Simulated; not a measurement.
## Migration barriers: Sr vacancy in SrMoO4 (C2/c), charge state -2

Defect migration in SrMoO4 (C2/c): Sr vacancy, charge state -2. The relaxed host lattice is tetragonal in all but its label, practically that of the ordinary scheelite phase (I4₁/a), so the two routes below are nearly equivalent. Level of theory: PBE, PAW (plane waves to 420 eV).

Cell of 96 host sites held at the relaxed PBE lattice; the Γ point alone; Fermi-Dirac width 0.01 eV, spin-restricted; finite-size errors left in. Energies are static. The charge state is imposed; whether it is stable for some Fermi level was not computed. Forms of the defect that were not tried may lie lower.

Barriers: single points on a 2×2×2 k-point mesh shifted by half a step at the bands' geometries.

```
Route                                                     Start site over the lowest site run (eV)  Hop (Å)  Forward barrier (eV)  Backward barrier (eV)                                                          Neighbours at the start             Neighbours at the saddle                         Saddle order  Forward, on the band's own sampling (eV)
--------------------------------------------------------  ----------------------------------------  -------  --------------------  ---------------------  -------------------------------------------------------------------------------  -----------------------------------  -----------------------------------  ----------------------------------------
one Sr atom jumps into the vacancy from a nearby Sr site                                      0.00     3.86                  1.67                   1.67             O at 2.51, O at 2.56, O at 2.58, O at 2.64, O at 2.65, 3 O at 2.71 Å  2 O at 2.27, O at 2.51, O at 2.53 Å  inconclusive, on a symmetry element                                      1.67
one Sr atom jumps into the vacancy from a nearby Sr site                                      0.00     3.86                  1.67                   1.67  O at 2.51, O at 2.56, O at 2.58, O at 2.64, O at 2.65, 2 O at 2.70, O at 2.71 Å  2 O at 2.27, O at 2.52, O at 2.53 Å  inconclusive, on a symmetry element                                      1.67
```

Paths come from climbing-image nudged elastic band runs.  A band can be held on a symmetry element, so unchecked saddle points there may be too high.
